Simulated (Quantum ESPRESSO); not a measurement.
**A self-consistent single point of YZn (Fm-3m, 2 atoms in the cell) with Quantum ESPRESSO**

Level of theory: PBEsol, GBRV 1.5 ultrasoft (PBESOL) pseudopotentials (plane waves; Quantum ESPRESSO 7.5).

This input was run:

```fortran
&control
 calculation = 'scf',
 prefix = 'scf',
 outdir = './work',
 pseudo_dir = './',
 tprnfor = .true.,
 tstress = .true.,
/
&system
 ibrav = 2,
 celldm(1) = 11.19846032,
 nat = 2,
 ntyp = 2,
 ecutwfc = 50,
 ecutrho = 400,
 occupations = 'smearing',
 smearing = 'fd',
 degauss = 0.0073499,
/
&electrons
 conv_thr = 1e-10,
/
ATOMIC_SPECIES
Y     88.9058  y_pbesol_v1.4.uspp.F.UPF
Zn    65.3800  zn_pbesol_v1.uspp.F.UPF
ATOMIC_POSITIONS angstrom
Y     0.00000000    0.00000000    0.00000000
Zn   -2.96298500    2.96298500    2.96298500
K_POINTS automatic
13 13 13  0 0 0
```

The program printed (abridged):

```
     G-vector sticks info
     --------------------
     sticks:   dense  smooth     PW     G-vecs:    dense   smooth      PW
     Sum        1735     859    253                47447    16865    2741

     bravais-lattice index     =            2
     lattice parameter (alat)  =      11.1985  a.u.
     unit-cell volume          =     351.0872 (a.u.)^3
     number of atoms/cell      =            2
     number of atomic types    =            2
     number of electrons       =        31.00
     number of Kohn-Sham states=           20
     kinetic-energy cutoff     =      50.0000  Ry
     charge density cutoff     =     400.0000  Ry
     scf convergence threshold =      1.0E-10
     mixing beta               =       0.7000
     number of iterations used =            8  plain     mixing
     Exchange-correlation= SLA  PW   PSX  PSC
                           (   1   4  10   8   0   0   0)

     crystal axes: (cart. coord. in units of alat)
               a(1) = (  -0.500000   0.000000   0.500000 )
               a(2) = (   0.000000   0.500000   0.500000 )
               a(3) = (  -0.500000   0.500000   0.000000 )

     reciprocal axes: (cart. coord. in units 2 pi/alat)
               b(1) = ( -1.000000 -1.000000  1.000000 )
               b(2) = (  1.000000  1.000000  1.000000 )
               b(3) = ( -1.000000  1.000000 -1.000000 )

     ./y_pbesol_v1.4.uspp.F.UPF
     Pseudo is Ultrasoft + core correction, Zval = 11.0
     Using radial grid of  885 points,  6 beta functions with:
     Q(r) pseudized with  8 coefficients,  rinner =    1.200   1.200   1.200
                                                       1.200   1.200

     ./zn_pbesol_v1.uspp.F.UPF
     Pseudo is Ultrasoft, Zval = 20.0
     Using radial grid of  943 points,  6 beta functions with:
     Q(r) pseudized with  8 coefficients,  rinner =    1.100   1.100   1.100
                                                       1.100   1.100

     atomic species   valence    mass     pseudopotential
     Y                11.00    88.90580     Y ( 1.00)
     Zn               20.00    65.38000     Zn( 1.00)

     48 Sym. Ops., with inversion, found

   Cartesian axes

     site n.     atom                  positions (alat units)
         1        Y      tau(   1) = (   0.0000000   0.0000000   0.0000000  )
         2        Zn     tau(   2) = (  -0.5000000   0.5000000   0.5000000  )

     number of k points=    84  Fermi-Dirac smearing, width (Ry)=  0.0073
                       cart. coord. in units 2pi/alat
        k(    1) = (   0.0000000   0.0000000   0.0000000), wk =   0.0009103
        k(    2) = (  -0.0769231   0.0769231  -0.0769231), wk =   0.0072827
        k(    3) = (  -0.1538462   0.1538462  -0.1538462), wk =   0.0072827
   [... 81 lines left out ...]

     Dense  grid:    47447 G-vectors     FFT dimensions: (  54,  54,  54)

     Smooth grid:    16865 G-vectors     FFT dimensions: (  36,  36,  36)

     Initial potential from superposition of free atoms

     starting charge      30.9957, renormalised to      31.0000

     Self-consistent Calculation

     iteration #  1     ecut=    50.00 Ry     beta= 0.70
     Davidson diagonalization with overlap
     ethr =  1.00E-02,  avg # of iterations =  2.0

     Threshold (ethr) on eigenvalues was too large:
     Diagonalizing with lowered threshold

     Davidson diagonalization with overlap
     ethr =  2.17E-04,  avg # of iterations =  2.2

     total energy              =    -553.87254010 Ry
     estimated scf accuracy    <       0.06493716 Ry

     iteration #  2     ecut=    50.00 Ry     beta= 0.70
     Davidson diagonalization with overlap
     ethr =  2.09E-04,  avg # of iterations =  3.0

     total energy              =    -553.88256800 Ry
     estimated scf accuracy    <       0.13470710 Ry

     iteration #  3     ecut=    50.00 Ry     beta= 0.70
     Davidson diagonalization with overlap
     ethr =  2.09E-04,  avg # of iterations =  2.0

     total energy              =    -553.90703639 Ry
     estimated scf accuracy    <       0.00043415 Ry

   [... 5 blocks of this kind left out ...]

     iteration #  9     ecut=    50.00 Ry     beta= 0.70
     Davidson diagonalization with overlap
     ethr =  6.77E-13,  avg # of iterations =  6.6

     total energy              =    -553.90740619 Ry
     estimated scf accuracy    <          2.4E-10 Ry

     iteration # 10     ecut=    50.00 Ry     beta= 0.70
     Davidson diagonalization with overlap
     ethr =  6.77E-13,  avg # of iterations =  2.0

     End of self-consistent calculation

          k = 0.0000 0.0000 0.0000 (  2085 PWs)   bands (ev):

  -116.4825 -70.7881 -70.7881 -70.7881 -33.4511 -13.3941 -13.3941 -13.3941
     2.1787   2.1787   2.2649   2.2649   2.2649   2.8912  10.9948  10.9948
    10.9948  11.9994  11.9994  14.2829

          k =-0.0769 0.0769-0.0769 (  2097 PWs)   bands (ev):

  -116.4825 -70.7882 -70.7882 -70.7882 -33.4506 -13.4020 -13.3953 -13.3953
     2.1849   2.1849   2.2661   2.2690   2.2690   2.9819  10.7947  10.9973
    10.9973  11.7784  11.7784  14.0439

   [... 82 blocks of this kind left out ...]

     the Fermi energy is     9.3621 ev

!    total energy              =    -553.90740619 Ry
     estimated scf accuracy    <          7.7E-12 Ry
     smearing contrib. (-TS)   =      -0.00540226 Ry
     internal energy E=F+TS    =    -553.90200393 Ry

     The total energy is F=E-TS. E is the sum of the following terms:
     one-electron contribution =    -472.00241353 Ry
     hartree contribution      =     243.00798913 Ry
     xc contribution           =     -68.78347604 Ry
     ewald contribution        =    -256.12410349 Ry

     convergence has been achieved in  10 iterations

     Forces acting on atoms (cartesian axes, Ry/au):

     atom    1 type  1   force =     0.00000000    0.00000000    0.00000000
     atom    2 type  2   force =     0.00000000    0.00000000    0.00000000

     Total force =     0.000000     Total SCF correction =     0.000000

          total   stress  (Ry/bohr**3)                   (kbar)     P=      -27.61
  -0.00018767   0.00000000   0.00000000          -27.61        0.00        0.00
   0.00000000  -0.00018767  -0.00000000            0.00      -27.61       -0.00
   0.00000000  -0.00000000  -0.00018767            0.00       -0.00      -27.61

   JOB DONE.
```

The run converged in 10 iterations.

The cell is a hypothetical rock-salt arrangement of YZn, whose known structure is of the CsCl type (Pm-3m). It comes from a database of computed structures, without a prior relaxation at this level.

Cost on one core of a shared machine: roughly 50 s.
